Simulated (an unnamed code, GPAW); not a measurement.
A GPAW input for a self-consistent single point of a (001) slab of CsCaCl3 (cut from a parent of space group no. 1; 5 atoms in the cell) (DFT PBEsol, plane waves, GPAW PAW datasets PBEsol (made by gpaw-setup)):

```python
from ase import Atoms
from ase.units import GPa
from gpaw import GPAW

atoms = Atoms(['Cs', 'Ca', 'Cl', 'Cl', 'Cl'],
              cell=[[5.337813, 0.000000, 0.000000],
                    [0.000531, 5.338789, 0.000000],
                    [0.000000, 0.000000, 18.721800]],
              scaled_positions=[[0.002881, 0.991253, 0.572691],
                                [0.502428, 0.488058, 0.427811],
                                [0.505561, 0.486573, 0.572562],
                                [0.500518, 0.988228, 0.427309],
                                [0.002469, 0.488039, 0.428303]],
              pbc=True)

calc = GPAW(mode={'name': 'pw', 'ecut': 550},
            xc='PBEsol',
            kpts={'size': (4, 4, 1), 'gamma': True},
            occupations={'name': 'methfessel-paxton', 'width': 0.272, 'order': 0},
            nbands=-6,
            convergence={'forces': 0.001, 'bands': -4},
            symmetry={'symmorphic': False, 'tolerance': 0.0005},
            maxiter=120,
            txt='-')

atoms.calc = calc

energy = atoms.get_potential_energy()
print('Energy (eV):', round(energy, 6))
forces = atoms.get_forces()
print('Forces (eV/Ang):')
print(forces.round(5))
stress = atoms.get_stress()
print('Stress (GPa, Voigt):', (stress / GPa).round(4))
```

### Question
Translate this input to the unnamed code.

### Answer
This is the input that was run; spellings and numerical settings could be chosen otherwise.

Unnamed-code input:
```yaml
crystal:
  lattice:
    - [5.337813, 0.000000, 0.000000]
    - [0.000531, 5.338789, 0.000000]
    - [0.000000, 0.000000, 18.721800]
  atoms:
    - { symbol: Cs, position: [0.002881, 0.991253, 0.572691] }
    - { symbol: Ca, position: [0.502428, 0.488058, 0.427811] }
    - { symbol: Cl, position: [0.505561, 0.486573, 0.572562] }
    - { symbol: Cl, position: [0.500518, 0.988228, 0.427309] }
    - { symbol: Cl, position: [0.002469, 0.488039, 0.428303] }
kpoints:
  mp_grid: { grid: [4, 4, 1] }
hamiltonian:
  xc: pbesol
  pseudopotentials: { paw: { folder: ./paw }, kind: paw }
scf:
  occupations: { method: gaussian, width: 0.272 }
output:
  forces: true
  eigenvalues: true
  stress: true
```

Basis settings and potentials, where a program has them, do not carry over. This input uses DFT, PBEsol, plane waves, PAW files made with PBE.

The starting cell comes from a database of computed structures (which also holds hypothetical and non-ambient phases and stackings), without a prior relaxation at this level. The slab is cut from that crystal, and its faces are unrelaxed. Its lattice was rescaled in the plane by a random factor within 2.5 % of one.
